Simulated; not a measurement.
# Effect of Sn → C on SnS2

Consider SnS2 in the CdI2 type structure (space group P-3m1, No. 164; a = 3.626 Å, c = 5.573 Å; layered, stacked along the Cartesian z axis).

Perturbation: C takes the place of Sn on all its sites, then cell and atoms are relaxed.

The values are results of PBEsol-D3(BJ), PAW, 420 eV (scalar-relativistic without spin-orbit coupling), not measurements. k-mesh 19×19×9 (Γ-centred); smearing 0.05 eV (Fermi–Dirac), for the changed cell.

```
quantity                        base          changed        shift
-------------------  ---------------  ---------------  -----------
volume per atom             21.15 Å³         12.95 Å³     -8.20 Å³
density                   4.78 g/cm³       3.25 g/cm³  -1.53 g/cm³
lattice parameter a          3.626 Å          2.849 Å     -0.777 Å
c/a ratio                      1.537            1.940       +0.403
space group          P-3m1 (No. 164)  P-3m1 (No. 164)            –
band gap                     0.96 eV             zero            –
```

Final structure:

```
CS2
1.0
    2.84882     0.00000     0.00000
   -1.42441     2.46715     0.00000
    0.00000     0.00000     5.52759
C S
1 2
Direct
  0.00000   0.00000   0.00000
  0.33333   0.66667   0.22429
  0.66667   0.33333   0.77571
```

Whether these cells are dynamically stable was not tested. As relaxed here, CS2 is a hypothetical phase, not in the database extracts checked. The final runs are not spin-polarised. CS2 changed its c/a ratio markedly on relaxing, but kept the parent's space group and the six S neighbours around each C. Real carbon disulfide is made of linear molecules instead.
